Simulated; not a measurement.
Take Mo in the bcc (W type) structure (space group Im-3m, No. 229; a = 3.1510 Å; relaxed with 0.1 eV smearing) as the base. Axes: x, y, z lie along the cube axes.

All numbers come from r2SCAN/PAW, no spin-orbit coupling.

Base values:

```
Quantity                        Result
-----------------------------  -------
Shortest interatomic distance  2.729 Å
```

Modification: biaxial strain −1.29 %, plane normal [110], relaxed out of plane (Cartesian); in-plane vectors clamped, the third vector and the atoms free.

**Question.** What happens to the shortest interatomic distance?

**Answer.** The shortest interatomic distance falls by 0.035 Å, from 2.729 Å to 2.694 Å.

**Question.** Predict the new out-of-plane strain.

**Answer.** The out-of-plane strain amounts to +1.16 %.

Stability against distortions was not tested. The final runs are not spin-polarised.
